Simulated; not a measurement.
Start from ZnGeP2 in the chalcopyrite structure (space group I-42d, No. 122; a = 5.500 Å, c = 10.844 Å).

(Cell as relaxed with PBE.)

Levels (PAW): PBE (420 eV, spin-orbit coupling left out); PBEsol (420 eV, spin-orbit coupling left out).

Each level relaxes its own structure.

| base | PBE | PBEsol |
|---|---|---|
| volume per atom | 20.50 Å³ | 19.69 Å³ |
| lattice parameter a | 5.500 Å | 5.424 Å |

Perturbation: full substitution P → S; the structure is relaxed again.

| quantity | PBE | PBEsol |
|---|---|---|
| c/a ratio | 1.881 | ___ |
| shortest interatomic distance | 2.371 Å | ___ |

Task: What does PBEsol give?

Result: 
- c/a ratio, PBEsol: 1.777
- shortest interatomic distance, PBEsol: 2.327 Å

PBE's c/a ratio lies 0.104 above PBEsol's; PBE's shortest interatomic distance lies 0.044 Å above PBEsol's (1.9 %). The two levels end in clearly different cell shapes (a soft spacing or a collapse), which may drive these differences. Neither level is exact; PBEsol is the comparison here, not a measurement.

No phonon test of stability was made. As relaxed here, ZnGeS2 is a hypothetical phase, not in the database extracts checked.
